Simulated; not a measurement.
zinc blende GaAs, (001) cell, on its own PBE lattice.

```xyz
4
Lattice="4.0642 0.0000 0.0000 0.0000 4.0642 0.0000 0.0000 0.0000 5.7418" Properties=species:S:1:pos:R:3 pbc="T T T"
Ga     0.0000     0.0000     0.0000
As     2.0321     0.0000     1.4354
Ga     2.0321     2.0321     2.8709
As     0.0000     2.0321     4.3063
```

Methods: PBE (plane waves to 420 eV, PAW); r2SCAN (plane waves to 500 eV, PAW); PBE with spin-orbit coupling (plane waves to 420 eV, PAW); HSE06 (plane waves to 420 eV, PAW); HSE06 with spin-orbit coupling (plane waves to 420 eV, PAW). Geometries and values that name no level are of the first. Values not marked SOC have no spin–orbit coupling; PBE gaps are too small against experiment. Its k-point mesh 8×8×6, Fermi–Dirac width 0.01 eV. HSE06 ran on meshes of its own (5×5×4, 4×4×3); its edges and gaps are taken over the mesh and over extra points off it, mostly where PBE has its edges.

All levels ran on one geometry.

| level | mesh | gap (eV) | valence edge over the mean potential (eV) | conduction edge (eV) |
|---|---|---|---|---|
| PBE | 8×8×6 | 0.16 | 1.59 | 1.74 |
| r2SCAN | 8×8×6 | 0.63 | 1.34 | 1.97 |
| HSE06 | 5×5×4 | 1.00 | 1.20 | 2.19 |
| PBE+SOC | 8×8×6 | 0.05 | – | – |
| HSE06+SOC | 4×4×3 | 0.90 | 1.32 | 2.21 |

Q: How far does the split-off band lie under the valence top at Γ?

A: 0.37 eV (HSE06+SOC).
